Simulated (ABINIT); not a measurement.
ABINIT run on BeO (P6_3mc, 4 atoms in the cell): self-consistent single point.

Computed with PBE, norm-conserving pseudopotentials (PseudoDojo nc-sr-05 PBE standard) (plane waves; ABINIT).

The change in words: lattice scaled by 0.98. Reference geometry:
```xyz
4
Lattice="2.6673 0.0000 0.0000 -1.3337 2.3100 0.0000 0.0000 0.0000 4.3323" Properties=species:S:1:pos:R:3 pbc="T T T"
Be     0.0000     1.5400     0.0007
Be     1.3337     0.7700     2.1668
O      0.0000     1.5400     1.6347
O      1.3337     0.7700     3.8009
```

Reference input (self-consistent single point, DFT, PBE, plane waves, norm-conserving pseudopotentials (PseudoDojo nc-sr-05 PBE standard)): pseudos = [Be.upf, O.upf]; ecut = 44 Ha; occopt = 1; ngkpt = 7 7 4; nshiftk = 1; shiftk = 0 0 0; potentials = PseudoDojo nc-sr-05 PBE standard; nband = 13; kptopt = 1; nstep = 80; toldfe = 1e-09 Ha; diemac = 6. This run's input differs from it in these lines:

```diff
@@ -3,6 +3,6 @@
 pseudos "Be.upf, O.upf"
-acell 2.6673372295 2.6673372295 4.3322600000 Angstrom
+acell 2.6139901471 2.6139901471 4.2456150000 Angstrom
 rprim
-         1.0000000000    0.0000000738    0.0000000000
-        -0.5000000639    0.8660253669    0.0000000000
+         1.0000000000    0.0000001782    0.0000000000
+        -0.5000001543    0.8660253147    0.0000000000
          0.0000000000    0.0000000000    1.0000000000
@@ -13,6 +13,6 @@
 xcart
-        -0.0000002146    2.9101553048    0.0013098856
-         2.5202683156    1.4550778383    4.0947023359
-        -0.0000002146    2.9101553048    3.0892014144
-         2.5202683156    1.4550778383    7.1825938648
+        -0.0000005083    2.8519518301    0.0012836879
+         2.4698624811    1.4259763552    4.0128084782
+        -0.0000005083    2.8519518301    3.0274175287
+         2.4698624811    1.4259763552    7.0389423190
 ecut 44 Ha
```

Output (repeated stretches shortened):

```
--- !BeginCycle
solver: {iscf: 7, nstep: 80, nline: 4, wfoptalg: 0, }
tolerances: {toldfe: 1.00E-09, }
...

     iter   Etot(hartree)      deltaE(h)  residm     vres2
 ETOT  1  -61.031164172714    -6.103E+01 1.268E-01 3.098E+02
 ETOT  2  -61.110002252968    -7.884E-02 4.817E-03 3.041E+02
 ETOT  3  -61.220871720461    -1.109E-01 6.983E-03 4.887E-01
 ETOT  4  -61.221104604424    -2.329E-04 4.376E-03 4.515E-03
 ETOT  5  -61.221105045673    -4.412E-07 2.353E-03 1.325E-04
 ETOT  6  -61.221105060215    -1.454E-08 1.610E-03 2.632E-06
 ETOT  7  -61.221105060717    -5.019E-10 1.997E-03 5.618E-08
 ETOT  8  -61.221105060726    -9.244E-12 2.240E-03 9.267E-10
 At SCF step    8, etot is converged :
  for the second time, diff in etot=  9.244E-12 < toldfe=  1.000E-09

 Cartesian components of stress tensor (hartree/bohr^3)
  sigma(1 1)= -9.50320971E-04  sigma(3 2)=  0.00000000E+00
  sigma(2 2)= -9.50320971E-04  sigma(3 1)=  0.00000000E+00
  sigma(3 3)= -9.58166453E-04  sigma(2 1)= -3.55948402E-13

 ----iterations are completed or convergence reached----

 reduced coordinates (array xred) for    4 atoms
       0.333333331119      0.666666664473      0.000159997810
       0.666666664452      0.333333331140      0.500159997810
       0.333333331119      0.666666664473      0.377339996159
       0.666666664452      0.333333331140      0.877339996159
 cartesian forces (eV/Angstrom) at end:
    1      0.00000000000000     0.00000000000000    -0.01968895295974
   [... lines left out ...]
 Fermi (or HOMO) energy (hartree) =   0.16362   Average Vxc (hartree)=  -0.44310
   [... lines left out ...]
total_energy        : -6.12211050607259E+01
total_energy_eV     : -1.66591099014080E+03
band_energy         : -1.47249620496342E+01
...

-Cartesian components of stress tensor (GPa)         [Pressure=  2.8036E+01 GPa]
- sigma(1 1)= -2.79594035E+01  sigma(3 2)=  0.00000000E+00
- sigma(2 2)= -2.79594036E+01  sigma(3 1)=  0.00000000E+00
- sigma(3 3)= -2.81902256E+01  sigma(2 1)= -1.04723618E-08

 Calculation completed.
```

The run converged in 8 iterations. Against the reference run the free energy goes up by 46.9 meV/atom, the pressure goes from 11.06 to 28.04 GPa, the largest force goes from 0.026 to 0.020 eV/Å and the gap on the mesh goes from 8.046 to 8.721 eV.

The starting cell comes from a database of computed structures (which also holds hypothetical and non-ambient phases and stackings), without a prior relaxation at this level. Its lattice was rescaled by a random factor within 2.5 % of one. For this run, on top of that: lattice scaled by 0.98. With a pressure of about 28 GPa the cell is away from its equilibrium volume at this level.
